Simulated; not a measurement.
**Several settings converged on ZrC (Fm-3m, 2 atoms in the cell)**

```
ZrC
1.0
    0.00000     2.35705     2.35705
    2.35705     0.00000     2.35705
    2.35705     2.35705     0.00000
Zr C
1 1
Direct
  0.00000   0.00000   0.00000
  0.50000   0.50000   0.50000
```

Base method: PBE (plane waves, PAW).

Base settings: basis.ecutwfc = 420 eV; kpoints.mp_grid.grid = 12 12 12; hamiltonian.xc = pbe; hamiltonian.pseudopotentials = {kind: paw} (the program's default PAW files); scf.occupations.method = fermi_dirac; scf.occupations.width = 0.1 eV.

The count of work is k-points × plane waves × bands × iterations; it is no time. Core times come from one kind of shared machine, to one figure; runs under 30 s give none.

**Zone-centre phonons against the cutoff**

In this ladder: phonons.method = dfpt.

The mesh stays at the base's, so the ladder's end is converged at best in this setting alone.

Frequencies are those of the unrelaxed cell, without the LO-TO term of polar crystals.

Only quantities that move along the ladder and can be compared are tabulated.

```tsv
basis.ecutwfc	highest zone-centre frequency (cm⁻¹)
210 eV	336.4
250 eV	389.8
295 eV	416.8
355 eV	414.4
420 eV	411.1
505 eV	411.0
630 eV	411.0
```

Coarsest basis.ecutwfc that holds the highest zone-centre frequency within 10 cm⁻¹ of the last step, with all finer ones: 295 eV; the step before is off by 21 cm⁻¹.

**The q mesh of the phonons**

In this ladder: phonons.method = dfpt.

Only quantities that move along the ladder and can be compared are tabulated.

Thermal sums run over frequencies interpolated from this q mesh.

| phonons.qmesh | zero-point energy (meV/atom) | vibrational free energy at 300 K (meV/atom) | core time / last (rough) |
|---|---|---|---|
| 1 1 1 | 48.01 | 10.07 | – |
| 2 2 2 | 67.07 | 44.95 | 0.05 |
| 3 3 3 | 67.45 | 44.79 | 0.1 |
| 4 4 4 | 67.75 | 45.38 | 0.3 |
| 6 6 6 | 67.75 | 45.32 | 1 |

Coarsest phonons.qmesh that holds the vibrational free energy at 300 K within 2 meV/atom of the last step, with all finer ones: 2 2 2, at about 0.05 of the last step's time; the step before is off by 35 meV/atom.

Coarsest phonons.qmesh that holds the zero-point energy within 0.2 meV/atom of the last step, with all finer ones: 4 4 4, at about 0.3 of the last step's time; the step before is off by 0.31 meV/atom.

**The size of a vacancy's supercell**

On ZrC (Fm-3m, 4 atoms in the cell), and larger cells.

Steps: 2 x 1 x 1 supercell, one C atom taken out, nothing relaxed; 2 x 2 x 1 supercell, one C atom taken out, nothing relaxed; and so on, with the mesh thinned in proportion.

Only quantities that move along the ladder and can be compared are tabulated.

```csv
atoms,energy of the cell with the vacancy less the whole one (holds the removed atom on the program's zero: only its change counts) (eV),count of work / last
4,252.622,0.068
8,252.576,0.24
16,252.513,0.18
24,252.525,1.2
36,252.466,1.9
54,252.437,1.0
```

Smallest size that holds the energy of the cell with the vacancy less the whole one (holds the removed atom on the program's zero: only its change counts) within 0.1 eV of the last step, with all finer ones: 16, at 0.18 of the last step's count of work; the step before is off by 0.14 eV.

On the base run: the starting cell has typed, rounded lattice constants, without a prior relaxation at this level. Its lattice was rescaled by up to half a per cent.

Left out of this page: 1 run of the series stopped by limits of time or memory.

Keys are those of the program.
